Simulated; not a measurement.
Hypothetical zinc blende BaO, response to strain

The parent structure is BaO in the zinc blende structure (space group F-43m, No. 216; a hypothetical phase, not in the database extracts checked).

```
BaO
1.0
    0.00000     2.93070     2.93070
    2.93070     0.00000     2.93070
    2.93070     2.93070     0.00000
O Ba
1 1
Direct
  0.75000   0.75000   0.75000
  0.00000   0.00000   0.00000
```

Cartesian axes are those of the cell as printed.

Strains are applied to the cell and any free atomic positions relax; under biaxial strain the out-of-plane vector relaxes too.

All numbers come from Kohn–Sham DFT with the PBEsol functional, run with PAW and 420 eV plane waves, scalar-relativistic without spin-orbit coupling.

Notes on the quantities. energy relative to the base: free energy F.

```tsv
biaxial strain, plane normal [001], relaxed out of plane (%)	energy relative to the base (meV/atom)
-2.57	3.1
-1.59	1.1
-0.89	0.3
-0.82	0.3
0	0.0
```

Whether these cells are dynamically stable was not tested.
